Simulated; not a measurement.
Amorphous cells of 8 compositions: the gap between the highest filled and lowest empty level at the zone centre, by PBE and by a single point of HSE06 on the same geometry (PBE, scalar-relativistic without spin-orbit coupling (plane waves to 420 eV, PAW); exact exchange cut at the cells' faces). The networks come from melt-quench runs on the CHGNet potential at compositions and starting densities chosen by hand, with anions pushed apart in the CHGNet dynamics, and DFT then relaxed them. The cells are small and were quenched far faster than real films, so single cells scatter. Defect or tail levels can set these gaps. The rows are the first to finish with both values and no moments.

| cell | PBE gap x (eV) | HSE06 gap y (eV) |
|---|---|---|
| A (Si45N60, 2.89 g/cm3) | 1.23 | 2.49 |
| B (Si30N44Ti3, 3.07 g/cm3) | 1.65 | 3.03 |
| C (Si30N45P3, 2.90 g/cm3) | 2.04 | 3.33 |
| D (Si30N45Ta3, 3.78 g/cm3) | 2.09 | 3.28 |
| E (Si30N44Zr3, 3.30 g/cm3) | 2.41 | 3.68 |
| F (Si30N42Be3, 2.94 g/cm3) | 2.43 | withheld |
| G (Si30N42Ca3, 3.00 g/cm3) | 2.52 | 3.84 |
| H (Si30N44Hf3, 3.81 g/cm3) | 2.60 | 3.88 |

Fit a straight line through the 7 full rows and predict the withheld value for F (Si30N42Be3, 2.94 g/cm3).

Means: x = 2.077, y = 3.361. Slope = Σ(Δx Δy) / Σ(Δx²) = 1.469 / 1.482 = 0.991; the r.m.s. residual is 0.054. Prediction: 3.361 + 0.991 × (2.43 − 2.077) = 3.71. The run gave 3.75, 0.04 above the line.
